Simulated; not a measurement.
A structure of ZrS2 on PtSe2 (PtSe2 octahedral (1T); ZrS2 octahedral (1T); layers strained to one cell) off equilibrium:

```yaml
crystal:
  lattice:
    - [3.70673, 0.00000, 0.00000]
    - [-1.85337, 3.21013, 0.00000]
    - [0.00000, 0.00000, 26.62000]
  atoms:
    - { symbol: Se, position: [0.66667, 0.33333, 0.33809] }
    - { symbol: Pt, position: [0.00000, 0.00000, 0.38730] }
    - { symbol: Se, position: [0.33333, 0.66667, 0.43651] }
    - { symbol: S, position: [0.33333, 0.66667, 0.55297] }
    - { symbol: Zr, position: [0.66667, 0.33333, 0.60744] }
    - { symbol: S, position: [0.00000, 0.00000, 0.66191] }
```

Level of theory: PBE+D3(BJ) (plane waves to 420 eV, PAW). Scalar-relativistic, without spin–orbit coupling. Its k-point mesh 9×9×1, Fermi–Dirac width 0.01 eV. A dipole correction is on.

Problem. What forces act on the atoms (eV/Å, in the order given)?

Solution. 
```json
[
 {"atom": "Se1", "Fx": "0.000", "Fy": "0.000", "Fz": "-0.178"},
 {"atom": "Pt2", "Fx": "0.000", "Fy": "0.000", "Fz": "0.025"},
 {"atom": "Se3", "Fx": "0.000", "Fy": "0.000", "Fz": "-0.112"},
 {"atom": "S4", "Fx": "0.000", "Fy": "0.000", "Fz": "0.445"},
 {"atom": "Zr5", "Fx": "0.000", "Fy": "0.000", "Fz": "0.025"},
 {"atom": "S6", "Fx": "0.000", "Fy": "0.000", "Fz": "-0.205"}
]
```
